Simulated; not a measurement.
Time series of an NVE run of LiCl (rock salt), cell Li32Cl32, with the crystal as the starting point [in the run: it stayed crystalline; density 2.02 g/cm³, volume +3 % from the start crystal's]. Level of theory: r2SCAN (plane waves, PAW). Free energies are counted from the first row's. On the run's last frame a denser k-mesh moved the forces by 0.004 eV/Å rms, the static pressure by -0.16 GPa and the free energy by -4 meV/atom, which is about how far such values are converged.

| t (fs) | F − F0 (eV) | E_kin (eV) | P (GPa) | gap at the supercell's Γ (eV) |
|---|---|---|---|---|
| 0.0 | 0.000 | 2.410 | 0.15 | 6.71 |
| 30.0 | -0.211 | 2.621 | 0.11 | 6.71 |
| 60.0 | 0.245 | 2.165 | 0.26 | 6.53 |
| 90.0 | -0.206 | 2.616 | -0.04 | 6.64 |
| 120.0 | -0.068 | 2.478 | 0.10 | 6.72 |
| 150.0 | -0.034 | 2.444 | 0.16 | 6.57 |
| 180.0 | -0.060 | 2.470 | 0.19 | 6.73 |
| 210.0 | 0.245 | 2.166 | 0.22 | 6.61 |
| 240.0 | -0.006 | 2.417 | 0.18 | 6.70 |
| 270.0 | -0.275 | 2.685 | 0.13 | 6.62 |
| 300.0 | 0.049 | 2.361 | 0.36 | 6.72 |
| 330.0 | 0.043 | 2.367 | 0.25 | 6.74 |
| 360.0 | -0.018 | 2.429 | 0.15 | 6.61 |
| 390.0 | -0.172 | 2.582 | 0.21 | 6.80 |
| 420.0 | 0.006 | 2.404 | 0.20 | 6.70 |
| 450.0 | -0.148 | 2.559 | 0.17 | 6.71 |
| 480.0 | 0.040 | 2.370 | 0.12 | 6.73 |
| 510.0 | 0.172 | 2.238 | 0.20 | 6.74 |
| 540.0 | -0.102 | 2.513 | 0.13 | 6.76 |
| 570.0 | -0.097 | 2.507 | 0.08 | 6.73 |
| 600.0 | -0.013 | 2.423 | 0.09 | 6.68 |
| 630.0 | 0.043 | 2.368 | 0.10 | 6.74 |
| 660.0 | 0.074 | 2.337 | 0.23 | 6.76 |
| 690.0 | -0.011 | 2.421 | 0.20 | 6.69 |
| 720.0 | 0.124 | 2.286 | 0.11 | 6.73 |
| 750.0 | -0.054 | 2.465 | 0.10 | 6.73 |
| 780.0 | -0.199 | 2.609 | 0.08 | 6.71 |
| 810.0 | 0.104 | 2.307 | 0.06 | 6.72 |
| 840.0 | -0.083 | 2.494 | 0.06 | 6.66 |
| 870.0 | 0.051 | 2.359 | 0.21 | 6.76 |
| 900.0 | 0.127 | 2.284 | 0.12 | 6.66 |
| 930.0 | -0.130 | 2.541 | 0.03 | 6.66 |
| 960.0 | -0.135 | 2.545 | 0.14 | 6.73 |
| 990.0 | -0.017 | 2.428 | 0.10 | 6.76 |
| 1020.0 | 0.368 | 2.042 | 0.23 | 6.69 |
| 1050.0 | -0.258 | 2.668 | 0.07 | 6.74 |
| 1080.0 | 0.026 | 2.385 | 0.27 | 6.69 |
| 1110.0 | -0.098 | 2.509 | 0.15 | 6.76 |
| 1140.0 | 0.021 | 2.389 | 0.12 | 6.68 |
| 1170.0 | -0.037 | 2.448 | 0.25 | 6.73 |
| 1200.0 | -0.047 | 2.457 | 0.12 | 6.74 |
| 1230.0 | -0.043 | 2.454 | 0.12 | 6.74 |
| 1260.0 | 0.046 | 2.364 | 0.25 | 6.68 |
| 1290.0 | -0.079 | 2.490 | 0.12 | 6.69 |
| 1320.0 | -0.102 | 2.512 | 0.06 | 6.65 |
| 1350.0 | 0.146 | 2.265 | 0.19 | 6.71 |
| 1380.0 | 0.214 | 2.197 | 0.18 | 6.52 |
| 1410.0 | -0.054 | 2.465 | -0.02 | 6.72 |
| 1440.0 | -0.184 | 2.595 | -0.03 | 6.71 |
| 1470.0 | -0.005 | 2.416 | 0.24 | 6.70 |

**Question.** Estimate the mean temperature and pressure of the run and judge its energy conservation.

**Answer.** With 3N − 3 = 189 degrees of freedom, T = 2⟨E_kin⟩/((3N − 3)k_B) = 298 ± 1 K over all steps; mean pressure 0.14 ± 0.01 GPa; F + E_kin drifts by 0.01 meV/atom per ps, negligible against the kinetic energy of 38 meV/atom. The gap at the supercell's Γ point averages 6.70 eV.
